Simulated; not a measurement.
Start from Rb in the bcc (W type) structure (space group Im-3m, No. 229; a = 5.749 Å).

The other end (x = 1) is Na in the bcc (W type) structure (space group Im-3m, No. 229): 37.71 Å³/atom, gap zero.

Level of theory: plane-wave PAW DFT at the r2SCAN level (unnamed code 500 eV), spin-orbit coupling left out, earlier PAW set.

Base values:

```
Quantity  Result
--------  ------
Band gap    zero
```

The change: a fraction x = 0.25 of the Rb sites is given to Na, ordered in a cell of 4 atoms (starting symmetry Fm-3m) and fully relaxed.

Tabulated Pauling electronegativity and covalent radius: Rb 0.82, 2.20 Å; Na 0.93, 1.66 Å.

Starting cell:

```
CELL_PARAMETERS angstrom
     -5.44418    -5.44418     0.00000
     -5.44418     0.00000    -5.44418
      0.00000    -5.44418    -5.44418
ATOMIC_POSITIONS crystal
  Rb 0.00000 0.00000 0.00000
  Rb 0.25000 0.25000 0.25000
  Na 0.50000 0.50000 0.50000
  Rb 0.75000 0.75000 0.75000
```

Task: What does the calculation give for the mixing energy, deviation of the volume from the linear and band gap after the change?

Result: The mixing energy is +0.02 eV/atom (to 0.01 eV only: unlike meshes or grids); the deviation of the volume from the linear (Vegard-type) interpolation amounts to -5.5 %; the band gap is still zero.

These are small ordered cells, not random alloys; other orderings at the same x differ. No phonon test of stability was made.
